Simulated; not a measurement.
Start from MoP (space group P-6m2, No. 187; a = 3.241 Å, c = 3.195 Å).

Levels (PAW): PBE (420 eV, no spin-orbit coupling); r2SCAN (500 eV, without spin-orbit coupling).

The geometry is relaxed with PBE.

| Property | Value |
|---|---|
| PBE pressure | 0.0 GPa |

### Question
What does r2SCAN give at this geometry for the pressure?

### Answer
The pressure goes from zero to -1.9 GPa.

Single points use the geometry relaxed with PBE. Their cutoffs differ, which shifts pressures a little. No phonon test of stability was made. All final runs are without spin polarisation. An odd electron count without spin: MoP.
